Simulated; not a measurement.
# By hand: energy of configuration A over configuration B

This concerns the energy of configuration A over configuration B. The value is E(A) − E(B).

A: a slab of Rh (fcc, Fm-3m) cut along (111), 18 atoms, hexagonal cell of 4.65 Å (18.7 Å²), symmetry P1 within 0.02 Å, 9.6 Å thick under 16 Å of vacuum, in-plane vectors held at the crystal's; planes from bottom to top: Rh3 × 4 | H | H3O2, its two faces unlike (dipole correction applied); added, foreign or displaced atoms, above the top plane: H2O bound through O to 1 Rh at 2.47 Å; H2O bound through H to 1 Rh at 2.11 Å; spin state with PBE: run without spin.

B: a slab of Rh (fcc, Fm-3m) cut along (111), 18 atoms, hexagonal cell of 4.65 Å (18.7 Å²), symmetry P1 within 0.02 Å, 10.7 Å thick under 16 Å of vacuum, in-plane vectors held at the crystal's; planes from bottom to top: Rh3 × 4 | H3O2 | H, its two faces unlike (dipole correction applied); added, foreign or displaced atoms, above the top plane: H2O bound through O to 1 Rh at 2.49 Å; H2O with no bond to the solid, its nearest contact O···Rh 3.28 Å; spin state with PBE: run without spin.

Method: PAW, neutral cells at 0 K with nuclei at rest, on structures from PBE+D3(BJ). The program runs with its default PAW set. Other levels take these structures. The lattices are those relaxed with PBE+D3(BJ), so at other levels the solids can be strained, which adds to the spread. A dispersion term (D3(BJ), or D4 for r2SCAN) was computed beside these levels and is taken off wherever the name lacks it. The PAW files were made for PBE and serve at the other functionals too. Space groups of crystals are read within 0.01 Å. The d electrons get no Hubbard U.

Total energies of the cells in eV, at zero smearing width. They compare only within one column; the weights balance every element.

```
cell                        atoms  weight        r2SCAN        PBEsol
--------------------------  -----  ------  ------------  ------------
A: Rh(111) slab with 2 H2O     18      +1  -78179.82843  -77244.79545
B: Rh(111) slab with 2 H2O     18      −1  -78179.79054  -77244.68722
```

r2SCAN: (-78179.82843) − (-78179.79054) = -0.038 eV.

PBEsol: (-77244.79545) − (-77244.68722) = -0.108 eV.
